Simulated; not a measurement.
Spinel CdAl2O4, treated with BLYP (plane waves, PAW).

Numerical settings: plane-wave cutoff 520 eV, 8×8×8 k mesh, Fermi–Dirac smearing 0.01 eV, scalar-relativistic PAW data made under PBE.

Pressure at four volumes; x = ln(V/11.080 Å³). One pressure is withheld.

```json
[
 {"V (Å³/atom)": "10.637", "x": "-0.0408", "P (GPa)": "?"},
 {"V (Å³/atom)": "10.858", "x": "-0.0202", "P (GPa)": "3.49"},
 {"V (Å³/atom)": "11.080", "x": "0.0000", "P (GPa)": "0.01"},
 {"V (Å³/atom)": "11.523", "x": "0.0392", "P (GPa)": "-5.95"}
]
```

Question: Pass a parabola P(x) through the three rows shown, estimate the bulk modulus and its pressure derivative near zero pressure, and predict the withheld pressure.

Answer: Slopes between the rows: (0.01 − (3.49))/(0.0000 − (-0.0202)) = -172.28 and (-5.95 − (0.01))/(0.0392 − (0.0000)) = -152.04 GPa. Their difference over the span 0.0594 is c = 20.24/0.0594 = 340.7 GPa, so P(x) = 3.49 + (-172.28)(x − (-0.0202)) + 340.7 (x − (-0.0202))(x − (0.0000)). At the middle row B = −dP/dx = −[-172.28 + 340.7 × 0.0202] = 165.4 GPa, and B′ = dB/dP = 2c/B = 4.1. At x = -0.0408 the parabola gives 7.33 GPa; the run gives 7.36 GPa. The Birch–Murnaghan fit to the energies at all volumes has B0 = 165 GPa and B′ = 4.3.

Note: the volume lies 6 % above that of the published cell.
